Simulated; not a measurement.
**Thickness series in Pd**

Take Pd in the fcc (Cu type) structure (space group Fm-3m, No. 225) as the base.

```yaml
crystal:
  lattice:
    - [0.00000, 1.97138, 1.97138]
    - [1.97138, 0.00000, 1.97138]
    - [1.97138, 1.97138, 0.00000]
  atoms:
    - { symbol: Pd, position: [0.00000, 0.00000, 0.00000] }
```

Cartesian axes are those of the cell as printed.

Free-standing slabs (1 atom(s) a layer) normal to [111] with 15 Å of vacuum; in-plane cell held at bulk.

Method: PBE (plane waves to 420 eV, PAW, scalar-relativistic without spin-orbit coupling).

Notes on the quantities. excess energy per area of both faces: slab less bulk energy over the cell's area: twice a surface energy; uncertain by up to 0.2 J/m²; layer's space group: with vacuum.

```csv
variant,excess energy per area of both faces,layer's space group,thickness between the outermost nuclei
1 layer,–,P6/mmm (No. 191),–
2 layers,2.68 J/m²,P-3m1 (No. 164),2.29 Å
3 layers,2.7 J/m²,P-3m1 (No. 164),4.56 Å
4 layers,2.7 J/m²,P-3m1 (No. 164),6.83 Å
5 layers,2.7 J/m²,P-3m1 (No. 164),9.10 Å
6 layers,2.7 J/m²,P-3m1 (No. 164),11.38 Å
7 layers,2.7 J/m²,P-3m1 (No. 164),13.66 Å
```

Slab and bulk use different k-meshes, which limits the precision of the excess energy. No phonon test of stability was made. All final runs are without spin polarisation.

The program is a first-principles code.
